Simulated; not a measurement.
Several settings converged on PtSe2 (P3m1, 3 atoms in the cell)

```
CELL_PARAMETERS angstrom
      1.85940    -3.22058     0.00000
      1.85940     3.22058     0.00000
      0.00000     0.00000     5.06476
ATOMIC_POSITIONS crystal
  Pt 0.00000 0.00000 0.00987
  Se 0.33333 0.66667 0.25500
  Se 0.66667 0.33333 0.74500
```

Base method: PBE (plane waves, PAW).

Base settings: basis.ecutwfc = 420 eV; kpoints.mp_grid.grid = 8 8 5; hamiltonian.xc = pbe; hamiltonian.pseudopotentials = {kind: paw} (the program's default PAW files); scf.occupations.method = fermi_dirac; scf.occupations.width = 0.01 eV.

**The width of Fermi-Dirac smearing**

In this ladder: kpoints.mp_grid.grid = 13 13 8.

Narrow widths need finer meshes than wide ones, so the last steps can hold mesh noise.

Only quantities that move along the ladder and can be compared are tabulated; pressure and forces are left out, as mesh noise rules them at narrow widths.

```tsv
scf.occupations.width	free energy less the last step's (meV/atom)	energy extrapolated to zero width less the last step's (meV/atom)
1 eV	-744.57	99.51
0.5 eV	-140.94	33.89
0.3 eV	-39.71	7.66
0.2 eV	-15.06	1.79
0.1 eV	-2.76	-0.01
0.05 eV	0.00	0.00
```

Widest scf.occupations.width that holds the free energy within 5 meV/atom: not settled: the last two steps still differ by 2.8 meV/atom, over half the tolerance, so the ladder does not show it.

Widest scf.occupations.width that holds the energy extrapolated to zero width within 2 meV/atom of the last step, with all finer ones: 0.2 eV; the step before is off by 7.7 meV/atom.

The extrapolation to zero width removes most of the smearing's effect on the energy.

**The width of Methfessel-Paxton smearing**

In this ladder: kpoints.mp_grid.grid = 13 13 8; scf.occupations.method = methfessel_paxton.

Narrow widths need finer meshes than wide ones, so the last steps can hold mesh noise.

Only quantities that move along the ladder and can be compared are tabulated; pressure and forces are left out, as mesh noise rules them at narrow widths.

| scf.occupations.width | free energy less the last step's (meV/atom) |
|---|---|
| 0.5 eV | 1.76 |
| 0.3 eV | 0.19 |
| 0.2 eV | -0.10 |
| 0.1 eV | -0.04 |
| 0.05 eV | 0.00 |

Widest scf.occupations.width that holds the free energy within 0.5 meV/atom of the last step, with all finer ones: 0.3 eV; the step before is off by 1.8 meV/atom.

On the base run: the starting cell has typed, rounded lattice constants, without a prior relaxation at this level. Its lattice was rescaled by up to half a per cent. One atom was moved a little off its site on purpose. Spin polarisation is off. In the base run, with a pressure of about 6 GPa the cell is away from its equilibrium volume at this level. The program's pressure includes its estimate of the finite-basis (Pulay) stress.

Left out of this page: 4 runs of the series outside the window shown, repeating another row's setting, or not comparable; 1 run of the series unsound by tests on forces, stress, charge or solver warnings.

Keys are those of the program.
